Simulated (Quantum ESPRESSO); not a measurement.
**Worked example: self-consistent single point of MoSi2 (P1, 3 atoms in the cell) in Quantum ESPRESSO**

Computed with PBE, GBRV 1.5 ultrasoft (PBE) pseudopotentials (plane waves; Quantum ESPRESSO).

Input as run:

```fortran
&control
  calculation = 'scf'
  prefix = 'mosi2'
  outdir = './tmp'
  pseudo_dir = './'
  tprnfor = .true.
  tstress = .true.
/
&system
  ibrav = 0
  celldm(1) = 8.568126405
  nat = 3
  ntyp = 2
  ecutwfc = 40
  ecutrho = 320
  occupations = 'smearing'
  smearing = 'gauss'
  degauss = 0.019992
/
&electrons
  conv_thr = 1.0d-10
/
ATOMIC_SPECIES
Si    28.0850  si_pbe_v1.uspp.F.UPF
Mo    95.9500  mo_pbe_v1.uspp.F.UPF
ATOMIC_POSITIONS crystal
Si    0.671296000    0.667804000    0.012236000
Si    0.329102000    0.331376000   -0.004601000
Mo   -0.000398000    0.000821000   -0.007636000
K_POINTS automatic
8 8 10  0 0 0
CELL_PARAMETERS alat
  -0.353987591     0.353987591     0.865670590
   0.353987591    -0.353987591     0.865670590
   0.353987591     0.353987591    -0.865670590
```

Output (repeated stretches shortened):

```
     G-vector sticks info
     --------------------
     sticks:   dense  smooth     PW     G-vecs:    dense   smooth      PW
     Sum        1627     809    313                26443     9349    2251

     bravais-lattice index     =            0
     lattice parameter (alat)  =       8.5681  a.u.
     unit-cell volume          =     272.9269 (a.u.)^3
     number of atoms/cell      =            3
     number of atomic types    =            2
     number of electrons       =        22.00
     number of Kohn-Sham states=           15
     kinetic-energy cutoff     =      40.0000  Ry
     charge density cutoff     =     320.0000  Ry
     scf convergence threshold =      1.0E-10
     mixing beta               =       0.7000
     number of iterations used =            8  plain     mixing
     Exchange-correlation= SLA  PW   PBE  PBE
                           (   1   4   3   4   0   0   0)

     crystal axes: (cart. coord. in units of alat)
               a(1) = (  -0.353988   0.353988   0.865671 )
               a(2) = (   0.353988  -0.353988   0.865671 )
               a(3) = (   0.353988   0.353988  -0.865671 )

     reciprocal axes: (cart. coord. in units 2 pi/alat)
               b(1) = (  0.000000  1.412479  0.577587 )
               b(2) = (  1.412479  0.000000  0.577587 )
               b(3) = (  1.412479  1.412479  0.000000 )

     ./si_pbe_v1.uspp.F.UPF
     Pseudo is Ultrasoft + core correction, Zval =  4.0
     Using radial grid of  899 points,  6 beta functions with:
     Q(r) pseudized with  8 coefficients,  rinner =    0.900   0.900   0.900
                                                       0.900   0.900

     ./mo_pbe_v1.uspp.F.UPF
     Pseudo is Ultrasoft + core correction, Zval = 14.0
     Using radial grid of  889 points,  6 beta functions with:
     Q(r) pseudized with  6 coefficients,  rinner =    1.000   1.000   1.000
                                                       1.000   1.000

     atomic species   valence    mass     pseudopotential
     Si                4.00    28.08500     Si( 1.00)
     Mo               14.00    95.95000     Mo( 1.00)

     No symmetry found

   Cartesian axes

     site n.     atom                  positions (alat units)
         1        Si     tau(   1) = (   0.0030953   0.0055675   1.1486271  )
         2        Si     tau(   2) = (  -0.0008237  -0.0024337   0.5757393  )
         3        Mo     tau(   3) = (  -0.0022715  -0.0031346   0.0069764  )

     number of k points=  1072  Gaussian smearing, width (Ry)=  0.0200

     Number of k-points >= 100: set verbosity='high' to print them.

     Dense  grid:    26443 G-vectors     FFT dimensions: (  50,  50,  50)

     Smooth grid:     9349 G-vectors     FFT dimensions: (  36,  36,  36)

     Initial potential from superposition of free atoms

     starting charge      21.9976, renormalised to      22.0000

     Self-consistent Calculation

     iteration #  1     ecut=    40.00 Ry     beta= 0.70
     Davidson diagonalization with overlap
     ethr =  1.00E-02,  avg # of iterations =  3.3

     Threshold (ethr) on eigenvalues was too large:
     Diagonalizing with lowered threshold

     Davidson diagonalization with overlap
     ethr =  3.19E-04,  avg # of iterations =  2.7

     total energy              =    -158.61984419 Ry
     estimated scf accuracy    <       0.06551232 Ry

     iteration #  2     ecut=    40.00 Ry     beta= 0.70
     Davidson diagonalization with overlap
     ethr =  2.98E-04,  avg # of iterations =  2.5

     total energy              =    -158.61469356 Ry
     estimated scf accuracy    <       0.10346923 Ry

     iteration #  3     ecut=    40.00 Ry     beta= 0.70
     Davidson diagonalization with overlap
     ethr =  2.98E-04,  avg # of iterations =  2.5

     total energy              =    -158.63837677 Ry
     estimated scf accuracy    <       0.00685177 Ry

   [... 5 blocks of this kind left out ...]

     iteration #  9     ecut=    40.00 Ry     beta= 0.70
     Davidson diagonalization with overlap
     ethr =  1.47E-10,  avg # of iterations =  2.0

     total energy              =    -158.63950007 Ry
     estimated scf accuracy    <          3.8E-10 Ry

     iteration # 10     ecut=    40.00 Ry     beta= 0.70
     Davidson diagonalization with overlap
     ethr =  1.71E-12,  avg # of iterations =  5.3

     End of self-consistent calculation

     Number of k-points >= 100: set verbosity='high' to print the bands.

     the Fermi energy is    15.9462 ev

!    total energy              =    -158.63950008 Ry
     estimated scf accuracy    <          3.7E-11 Ry
     smearing contrib. (-TS)   =      -0.00080019 Ry
     internal energy E=F+TS    =    -158.63869989 Ry

     The total energy is F=E-TS. E is the sum of the following terms:
     one-electron contribution =     -35.15005987 Ry
     hartree contribution      =      30.06641878 Ry
     xc contribution           =     -28.32719796 Ry
     ewald contribution        =    -125.22786084 Ry

     convergence has been achieved in  10 iterations

     Forces acting on atoms (cartesian axes, Ry/au):

     atom    1 type  1   force =    -0.00735448   -0.01276960    0.00959055
     atom    2 type  1   force =     0.00111970    0.00385516    0.01486438
     atom    3 type  2   force =     0.00623478    0.00891444   -0.02445494

     Total force =     0.035533     Total SCF correction =     0.000015

          total   stress  (Ry/bohr**3)                   (kbar)     P=       15.54
   0.00009150   0.00000915  -0.00001379           13.46        1.35       -2.03
   0.00000915   0.00008823  -0.00002373            1.35       12.98       -3.49
  -0.00001379  -0.00002373   0.00013719           -2.03       -3.49       20.18

   JOB DONE.
```

The run converged in 10 iterations.

The starting cell has typed, rounded lattice constants, without a prior relaxation at this level. Its atoms were displaced at random from the sites of space group no. 139. Spin polarisation is off.

Cost on one core of a shared machine: roughly 10 min.
